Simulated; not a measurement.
A structure of Pd-slab on hBN (a run towards one local minimum of the spacing) (the planes next to the gap being B/N below and Pd above; layers strained to one cell) off equilibrium:

```
CELL_PARAMETERS angstrom
      7.52646     0.00000     0.00000
     -3.76323     6.51810     0.00000
      0.00000     0.00000    27.83800
ATOMIC_POSITIONS crystal
  B  0.11111 0.22222 0.34126
  B  0.11111 0.55556 0.34126
  B  0.11111 0.88889 0.34126
  B  0.44444 0.22222 0.34126
  B  0.44444 0.55556 0.34126
  B  0.44444 0.88889 0.34126
  B  0.77778 0.22222 0.34126
  B  0.77778 0.55556 0.34126
  B  0.77778 0.88889 0.34126
  N  0.22222 0.11111 0.34126
  N  0.22222 0.44444 0.34126
  N  0.22222 0.77778 0.34126
  N  0.55556 0.11111 0.34126
  N  0.55556 0.44444 0.34126
  N  0.55556 0.77778 0.34126
  N  0.88889 0.11111 0.34126
  N  0.88889 0.44444 0.34126
  N  0.88889 0.77778 0.34126
  Pd 0.38095 0.90476 0.41670
  Pd 0.23810 0.19048 0.41670
  Pd 0.52381 0.61905 0.41670
  Pd 0.80952 0.04762 0.41670
  Pd 0.66667 0.33333 0.41670
  Pd 0.95238 0.76190 0.41670
  Pd 0.09524 0.47619 0.41670
  Pd 0.14286 0.71429 0.49737
  Pd 0.00000 0.00000 0.49737
  Pd 0.28571 0.42857 0.49737
  Pd 0.57143 0.85714 0.49737
  Pd 0.42857 0.14286 0.49737
  Pd 0.71429 0.57143 0.49737
  Pd 0.85714 0.28572 0.49737
  Pd 0.19048 0.95238 0.57805
  Pd 0.04762 0.23810 0.57805
  Pd 0.33333 0.66667 0.57805
  Pd 0.61905 0.09524 0.57805
  Pd 0.47619 0.38095 0.57805
  Pd 0.76190 0.80952 0.57805
  Pd 0.90476 0.52381 0.57805
  Pd 0.38095 0.90476 0.65873
  Pd 0.23810 0.19048 0.65873
  Pd 0.52381 0.61905 0.65873
  Pd 0.80952 0.04762 0.65873
  Pd 0.66667 0.33333 0.65873
  Pd 0.95238 0.76190 0.65873
  Pd 0.09524 0.47619 0.65873
```

Computed with PBE+D3(BJ) (plane waves to 420 eV, PAW). Scalar-relativistic, without spin–orbit coupling. Its k-point mesh 5×5×1, Fermi–Dirac width 0.05 eV. A dipole correction is on.

**Question.** What forces act on the atoms (eV/Å, in the order given)?

**Answer.** 
| atom | Fx | Fy | Fz |
|---|---|---|---|
| B1 | 0.087 | 0.407 | 0.713 |
| B2 | -0.023 | 0.121 | 0.375 |
| B3 | 0.309 | -0.279 | 0.713 |
| B4 | 0.260 | 0.150 | 0.572 |
| B5 | -0.093 | -0.081 | 0.375 |
| B6 | 0.116 | -0.040 | 0.375 |
| B7 | -0.260 | 0.151 | 0.572 |
| B8 | -0.001 | -0.300 | 0.572 |
| B9 | -0.396 | -0.128 | 0.713 |
| N10 | -0.011 | 0.038 | -1.648 |
| N11 | -0.136 | -0.207 | -1.769 |
| N12 | -0.112 | 0.221 | -1.769 |
| N13 | -0.091 | 0.169 | -1.858 |
| N14 | 0.192 | -0.005 | -1.858 |
| N15 | 0.247 | -0.014 | -1.769 |
| N16 | -0.027 | -0.029 | -1.648 |
| N17 | -0.101 | -0.163 | -1.858 |
| N18 | 0.039 | -0.009 | -1.648 |
| Pd19 | -0.062 | -0.190 | 1.816 |
| Pd20 | -0.062 | 0.023 | 1.438 |
| Pd21 | -0.134 | 0.149 | 1.816 |
| Pd22 | 0.011 | -0.065 | 1.438 |
| Pd23 | 0.000 | 0.000 | 1.563 |
| Pd24 | 0.051 | 0.042 | 1.438 |
| Pd25 | 0.195 | 0.041 | 1.816 |
| Pd26 | -0.134 | -0.066 | 0.245 |
| Pd27 | 0.000 | 0.000 | 0.469 |
| Pd28 | 0.124 | -0.084 | 0.245 |
| Pd29 | 0.010 | 0.149 | 0.245 |
| Pd30 | 0.029 | 0.041 | 0.351 |
| Pd31 | 0.021 | -0.045 | 0.351 |
| Pd32 | -0.050 | 0.004 | 0.351 |
| Pd33 | 0.011 | -0.001 | -0.216 |
| Pd34 | -0.005 | 0.011 | -0.216 |
| Pd35 | 0.000 | 0.000 | -0.261 |
| Pd36 | 0.013 | -0.017 | -0.194 |
| Pd37 | -0.021 | -0.003 | -0.194 |
| Pd38 | -0.007 | -0.009 | -0.216 |
| Pd39 | 0.008 | 0.020 | -0.194 |
| Pd40 | 0.009 | 0.013 | -0.181 |
| Pd41 | -0.014 | 0.005 | -0.175 |
| Pd42 | 0.007 | -0.014 | -0.181 |
| Pd43 | 0.002 | -0.015 | -0.175 |
| Pd44 | 0.000 | 0.000 | -0.183 |
| Pd45 | 0.012 | 0.010 | -0.175 |
| Pd46 | -0.015 | 0.001 | -0.181 |
